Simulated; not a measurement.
A structure of (CdS)7/(CdSe)7 zinc blende (110) superlattice on InP (CdS and CdSe held in this type, which need not be the stable form) off equilibrium:

```yaml
crystal:
  lattice:
    - [4.21475, 0.00000, 0.00000]
    - [0.00000, 5.95575, 0.00000]
    - [0.00000, 0.00000, 30.53816]
  atoms:
    - { symbol: Cd, position: [0.00000, 0.00691, 0.00275] }
    - { symbol: S, position: [0.50000, 0.25051, 0.00135] }
    - { symbol: Cd, position: [0.50000, 0.50163, 0.06963] }
    - { symbol: S, position: [0.00000, 0.74973, 0.07007] }
    - { symbol: Cd, position: [0.00000, 0.00236, 0.13813] }
    - { symbol: S, position: [0.50000, 0.25053, 0.13799] }
    - { symbol: Cd, position: [0.50000, 0.50187, 0.20630] }
    - { symbol: S, position: [0.00000, 0.75015, 0.20630] }
    - { symbol: Cd, position: [0.00000, 0.00236, 0.27446] }
    - { symbol: S, position: [0.50000, 0.25053, 0.27461] }
    - { symbol: Cd, position: [0.50000, 0.50163, 0.34296] }
    - { symbol: S, position: [0.00000, 0.74973, 0.34252] }
    - { symbol: Cd, position: [0.00000, 0.00691, 0.40984] }
    - { symbol: S, position: [0.50000, 0.25051, 0.41124] }
    - { symbol: Cd, position: [0.50000, 0.48494, 0.48134] }
    - { symbol: Se, position: [0.00000, 0.75496, 0.48303] }
    - { symbol: Cd, position: [0.00000, 0.99114, 0.55725] }
    - { symbol: Se, position: [0.50000, 0.25820, 0.55696] }
    - { symbol: Cd, position: [0.50000, 0.49087, 0.63167] }
    - { symbol: Se, position: [0.00000, 0.75763, 0.63178] }
    - { symbol: Cd, position: [0.00000, 0.99125, 0.70630] }
    - { symbol: Se, position: [0.50000, 0.25793, 0.70630] }
    - { symbol: Cd, position: [0.50000, 0.49087, 0.78092] }
    - { symbol: Se, position: [0.00000, 0.75763, 0.78082] }
    - { symbol: Cd, position: [0.00000, 0.99114, 0.85534] }
    - { symbol: Se, position: [0.50000, 0.25820, 0.85564] }
    - { symbol: Cd, position: [0.50000, 0.48494, 0.93126] }
    - { symbol: Se, position: [0.00000, 0.75496, 0.92957] }
```

These are PBE (plane waves to 420 eV, PAW) values and carry that method's errors. Scalar-relativistic, without spin–orbit coupling. Its k-point mesh 6×4×1, Fermi–Dirac width 0.01 eV.

Question: What forces act on the atoms (eV/Å, in the order given), and what is the pressure?

Answer: 
```tsv
atom	Fx	Fy	Fz
Cd1	0.000	-0.099	-0.101
S2	0.000	0.019	0.043
Cd3	0.000	0.044	-0.011
S4	0.000	-0.005	-0.011
Cd5	0.000	0.003	0.008
S6	0.000	-0.017	-0.002
Cd7	0.000	0.022	0.000
S8	0.000	-0.010	0.000
Cd9	0.000	0.003	-0.008
S10	0.000	-0.017	0.002
Cd11	0.000	0.044	0.011
S12	0.000	-0.005	0.011
Cd13	0.000	-0.099	0.101
S14	0.000	0.019	-0.043
Cd15	0.000	0.050	0.061
Se16	0.000	0.031	-0.097
Cd17	0.000	-0.040	0.012
Se18	0.000	0.005	-0.016
Cd19	0.000	-0.010	-0.005
Se20	0.000	0.019	0.006
Cd21	0.000	-0.028	0.000
Se22	0.000	0.016	0.000
Cd23	0.000	-0.010	0.005
Se24	0.000	0.019	-0.006
Cd25	0.000	-0.040	-0.012
Se26	0.000	0.005	0.016
Cd27	0.000	0.050	-0.061
Se28	0.000	0.031	0.097
```

Pressure: 0.77 GPa.
